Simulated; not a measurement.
Start from BeS in the zinc blende structure (space group F-43m, No. 216; a = 4.838 Å).

Levels (PAW): PBEsol (420 eV, no spin-orbit coupling); r2SCAN (500 eV, scalar-relativistic without spin-orbit coupling); HSE06 (420 eV, no spin-orbit coupling).

At the geometry relaxed with PBEsol, these levels gave the following band gaps, in shuffled order: (a) 2.91 eV, (b) 3.55 eV, (c) 4.04 eV.

Match each gap to its level.

(a) PBEsol; (b) r2SCAN; (c) HSE06.

Single points use the geometry relaxed with PBEsol. The hybrid gap comes from the SCF mesh plus the semilocal run's edge points and a few special points and is an upper bound. No phonon test of stability was made.
